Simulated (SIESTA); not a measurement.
A self-consistent single point of GaN (P6_3mc, 12 atoms in the cell) with SIESTA.

Computed with SIESTA with VDW KBM, numerical atomic orbitals DZP, PseudoDojo PBE standard norm-conserving potentials (rewritten from UPF to PSML).

```
CELL_PARAMETERS angstrom
      3.12465     0.00000     0.00000
     -1.56233     2.70603     0.00000
      0.00000     0.00000    15.33254
ATOMIC_POSITIONS crystal
  Ga 0.00000 0.00000 0.00000
  Ga 0.00000 0.00000 0.50000
  Ga 0.66667 0.33333 0.83325
  Ga 0.33333 0.66667 0.33325
  Ga 0.66667 0.33333 0.16650
  Ga 0.33333 0.66667 0.66650
  N  0.00000 0.00000 0.87460
  N  0.00000 0.00000 0.37460
  N  0.66667 0.33333 0.70785
  N  0.33333 0.66667 0.20785
  N  0.66667 0.33333 0.04150
  N  0.33333 0.66667 0.54150
```

Reference input (self-consistent single point, DFT, GGA PBE, numerical atomic orbitals DZP, PseudoDojo PBE standard norm-conserving potentials (rewritten from UPF to PSML)): XC.functional = GGA; XC.authors = PBE; potentials = PseudoDojo PBE standard; PAO.BasisSize = DZP; PAO.EnergyShift = 0.005 Ry; MeshCutoff = 400 Ry; kgrid.MonkhorstPack = 5 5 1; OccupationFunction = MP; OccupationMPOrder = 0; ElectronicTemperature = 100 meV; MaxSCFIterations = 150; SCF.Mixer.Method = Pulay. This run's input differs from it in these lines:

```diff
@@ -32,4 +32,4 @@
 
-XC.functional                GGA
-XC.authors                   PBE
+XC.functional                VDW
+XC.authors                   KBM
 PAO.BasisSize                DZP
```

Output, abridged:

```
        iscf     Eharris(eV)        E_KS(eV)     FreeEng(eV)     dDmax    Ef(eV) dHmax(eV)
   scf:    1   -14135.830419   -14208.461482   -14208.461482  0.946407 -7.525093  9.170477
   scf:    2   -14235.838480   -14224.067242   -14224.067242  0.224439 -6.775608  4.040357
   scf:    3   -14229.362718   -14227.993002   -14227.993002  0.154497 -4.997327  0.681431
   scf:    4   -14228.053712   -14228.028258   -14228.028258  0.062339 -5.062145  0.098282
   scf:    5   -14228.029123   -14228.029554   -14228.029554  0.004370 -5.047703  0.024389
   scf:    6   -14228.029829   -14228.029699   -14228.029699  0.001575 -5.046214  0.018575
   scf:    7   -14228.029903   -14228.029841   -14228.029841  0.003681 -5.042095  0.001808
   scf:    8   -14228.029842   -14228.029842   -14228.029842  0.000305 -5.041570  0.000210
   scf:    9   -14228.029842   -14228.029842   -14228.029842  0.000042 -5.041582  0.000052
SCF Convergence by DM+H criterion
max |DM_out - DM_in|         :     0.0000420935
max |H_out - H_in|      (eV) :     0.0000516490
SCF cycle converged after 9 iterations

Using DM_out to compute the final energy and forces

siesta: E_KS(eV) =           -14228.0298

siesta: E_KS - E_eggbox =    -14228.0298

siesta: Atomic forces (eV/Ang):
     1    0.000151   -0.000087   -0.135396
     2   -0.000151    0.000087   -0.135396
     3   -0.000144    0.000083   -0.108219
     4    0.000144   -0.000083   -0.108219
     5    0.000066   -0.000038    0.036214
     6   -0.000066    0.000038    0.036214
     7    0.000129   -0.000074    0.094561
     8   -0.000129    0.000074    0.094561
     9    0.000066   -0.000038    0.102726
    10   -0.000066    0.000038    0.102726
    11   -0.000144    0.000083    0.019568
   [... lines left out ...]
siesta: FreeEng =    -14228.029842
siesta: Cell volume =        129.642677 Ang**3
siesta:         206.35906801        203.10361934  kBar
   [... lines left out ...]
     1     0.843291   12.156709  Ga
     2     0.843291   12.156709  Ga
     3     0.877570   12.122430  Ga
     4     0.877570   12.122430  Ga
     5     0.828527   12.171473  Ga
     6     0.828527   12.171473  Ga
     7    -0.855604    5.855604  N
     8    -0.855604    5.855604  N
     9    -0.836237    5.836237  N
    10    -0.836237    5.836237  N
    11    -0.857547    5.857547  N
    12    -0.857547    5.857547  N
 Total     0.000000
```

The run converged in 9 iterations. Against the reference run the pressure goes from 20.89 to 20.64 GPa, the largest force goes from 0.141 to 0.135 eV/Å and the gap on the mesh goes from 2.228 to 2.255 eV. The full log also holds: “xc_check: WARNING: Pseudopotential generated with GGA PBE functional”.

The starting cell was generated: these elements placed on a structure prototype, without a prior relaxation; it need not be a known phase or ordering of this composition. Its lattice was rescaled by a random factor within 2.5 % of one. Values carry the incompleteness of an atom-centred basis. With a pressure of about 21 GPa the cell is away from its equilibrium volume at this level.

Cost on one core of a shared machine: roughly 3 min.
